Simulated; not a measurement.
Start from Ca in the fcc (Cu type) structure (space group Fm-3m, No. 225; a = 5.527 Å; relaxed with 0.1 eV smearing). Axes: x, y, z lie along the cube axes.

All numbers come from PBE/PAW, no spin-orbit coupling.

Perturbation: tensile biaxial strain of 0.83 % in the plane normal to [111], as in epitaxy on a mismatched substrate; the out-of-plane cell vector and the atoms relax.

**Question.** How does this affect the out-of-plane strain?

**Answer.** The out-of-plane strain comes out as -0.29 %.

Whether these cells are dynamically stable was not tested.
